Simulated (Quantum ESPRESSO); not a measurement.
Variants of one calculation on the (100) slab of CaF2 (cut from a parent of space group no. 225; 12 atoms in the cell)

```yaml
crystal:
  lattice:
    - [3.86884, 0.00000, 0.00000]
    - [-3.86884, 3.86884, 0.00000]
    - [0.00000, 0.00000, 19.65310]
  atoms:
    - { symbol: Ca, position: [0.00000, 0.00000, 0.46491] }
    - { symbol: Ca, position: [0.00000, 0.50000, 0.32458] }
    - { symbol: Ca, position: [0.00000, 0.00000, 0.74559] }
    - { symbol: Ca, position: [0.00000, 0.50000, 0.60525] }
    - { symbol: F, position: [0.50000, 0.00000, 0.25441] }
    - { symbol: F, position: [0.50000, 0.50000, 0.25441] }
    - { symbol: F, position: [0.50000, 0.50000, 0.39475] }
    - { symbol: F, position: [0.50000, 0.00000, 0.39475] }
    - { symbol: F, position: [0.50000, 0.00000, 0.53509] }
    - { symbol: F, position: [0.50000, 0.50000, 0.53509] }
    - { symbol: F, position: [0.50000, 0.50000, 0.67542] }
    - { symbol: F, position: [0.50000, 0.00000, 0.67542] }
```

Base run A: LDA (PZ), GBRV 1.5 ultrasoft (LDA) pseudopotentials (Quantum ESPRESSO 7.5), self-consistent single point.

Its settings: ecutwfc = 40 Ry; ecutrho = 200 Ry; occupations = smearing; smearing = mp; degauss = 0.0099958 Ry; potentials = {Ca: ca_lda_v1.uspp.F.UPF, F: f_lda_v1.4.uspp.F.UPF}; K_POINTS = automatic 5 5 1 0 0 0; conv_thr = 1e-08 Ry; mixing_beta = 0.4.

The starting cell comes from a database of computed structures (which also holds hypothetical and non-ambient phases and stackings), without a prior relaxation at this level. The slab is cut from that crystal, and its faces are unrelaxed. Its lattice was rescaled in the plane by a random factor within 2.5 % of one. Spin polarisation is off, though cut faces can carry moments; the slab shows no gap. The two faces of this cut differ, and no dipole correction was used. In the base run, forces exceed 1 eV/Å.

ΔF is the free energy per atom less that of run A. A dash stands where there is no value to compare (another energy zero or no entropy term, no result, no spin, no clean gap, or a mesh too coarse for one). Total energies depend on the potentials, the functional and any Hubbard or dispersion term, so they are compared only between runs that share all of them.

Run A gave: largest force (eV/Å) 1.790; k-points 6; ending converged.

Runs:
- B: degauss: 0.0099958 Ry → 0.02205 Ry
- C: K_POINTS: automatic 5 5 1 0 0 0 → automatic 5 5 1 1 1 0
- D: lattice scaled in the plane by 1.03; ecutwfc: 40 Ry → 24 Ry; ecutrho: 200 Ry → 120 Ry
- E: K_POINTS: automatic 5 5 1 0 0 0 → automatic 11 11 1 0 0 0
- F: ecutrho: 200 Ry → 320 Ry; pseudopotentials: {Ca: ca_lda_v1.uspp.F.UPF, F: f_lda_v1.4.uspp.F.UPF} → {Ca: Ca_pbe_v1.uspp.F.UPF, F: f_pbe_v1.4.uspp.F.UPF}; input_dft: default → revpbe [revPBE]
- G: degauss: 0.0099958 Ry → 0.000734986 Ry
- H: nbnd: default → 112
- I: mixing_beta: 0.4 → 0.5
- J: diago_full_acc: default → true

Question: What does run C change against A?

Answer: The free energy is nearly the same (within 1 meV/atom) and the largest force goes from 1.790 to 1.740 eV/Å.

Question: What does run B change against A?

Answer: The free energy is nearly the same (within 1 meV/atom) and the largest force goes from 1.790 to 1.696 eV/Å.

| run | ΔF (meV/atom) | largest force (eV/Å) | k-points | ending |
|---|---|---|---|---|
| A | 0.00 | 1.790 | 6 | converged |
| B | -0.41 | 1.696 | 6 | converged |
| C | 0.91 | 1.740 | 9 | converged |
| D | 1011.4 | 1.921 | 6 | converged |
| E | 0.45 | 1.746 | 21 | converged |
| F | – | 1.865 | 6 | converged |
| G | – | – | 6 | not converged |
| H | 0.00 | 1.789 | 6 | converged |
| I | 0.00 | 1.789 | 6 | converged |
| J | 0.00 | 1.789 | 6 | converged |
